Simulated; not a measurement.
Consider a (001) superlattice of 6 double layers of CdTe and 6 of HgSe (both in the zinc blende type), in-plane lattice that of HgSe; the last plane of HgSe is replaced by that of CdTe, so both interfaces are alike; the cell holds Cd6Te7Hg6Se5.

Calculation: PBE (plane waves to 420 eV, PAW). Scalar-relativistic, without spin–orbit coupling; with elements this heavy it can move edges by tenths of an eV. Its k-point mesh 7×7×1, Fermi–Dirac width 0.01 eV.

Predict its period and gap.

The period comes out as 40.43 Å and the in-plane lattice vector is 4.428 Å. The strain of bulk CdTe held on this lattice, in plane and along the normal is -5.37 %, then +6.72 %. The PBE gap of the superlattice over the mesh and listed points off it is under 0.05 eV.
